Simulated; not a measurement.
Results of r²SCAN-D4 (PAW) for rock-salt ZnO (high-pressure phase).

Numerical settings: plane-wave cutoff 560 eV, 14×14×14 k mesh, Fermi–Dirac smearing 0.01 eV, scalar-relativistic PAW data made under PBE.

Response to compression and expansion:

| V (Å³/atom) | P (GPa) | direct gap at Γ (eV) | smallest gap on the k mesh (eV) |
|---|---|---|---|
| 9.050 | 13.98 | 3.676 | 1.932 |
| 9.242 | 8.81 | 3.469 | 1.821 |
| 9.435 | 4.17 | 3.273 | 1.714 |
| 9.628 | 0.01 | 3.087 | 1.612 |
| 9.820 | -3.74 | 2.909 | 1.515 |
| 10.013 | -7.10 | 2.740 | 1.422 |
| 10.205 | -10.11 | 2.580 | 1.332 |

The fundamental gap (1.61 eV at the equilibrium volume, with added k points) lies elsewhere than Γ–Γ.

Note: the relaxation could not lower the start's symmetry, so the cell can be a saddle point above a distorted one.
